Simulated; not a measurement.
**Harmonic thermodynamics of BAs in the zinc blende structure**

Per mole of formula units at the relaxed static volume; finite displacements on a 6×6×6 mesh, DFT at the PBEsol level, k mesh 12×12×12; sums on an interpolated 12×12×12 mesh. Dynamical quadrupoles are not included in the interpolation of the phonons between the solved wave vectors. Zero-point energy 15.61 kJ/mol.

```tsv
T (K)	F_vib (kJ/mol)	S (J/mol/K)	C_V (J/mol/K)
100	15.42	6.5	13.0
150	14.93	13.2	19.8
200	14.11	19.7	25.6
250	12.97	25.9	30.4
300	11.52	31.8	34.3
400	___	___	___
600	-2.50	59.7	44.7
800	-15.80	72.8	46.8
1000	-31.46	83.4	47.9
```

Fill in the missing entries.


- 400, F_vib (kJ/mol): 7.79
- 400, S (J/mol/K): 42.5
- 400, C_V (J/mol/K): 39.6

The crystal is held in this phase throughout; melting and phase transitions are not modelled.

The PAW data sets were generated under PBE and serve the other functionals too.
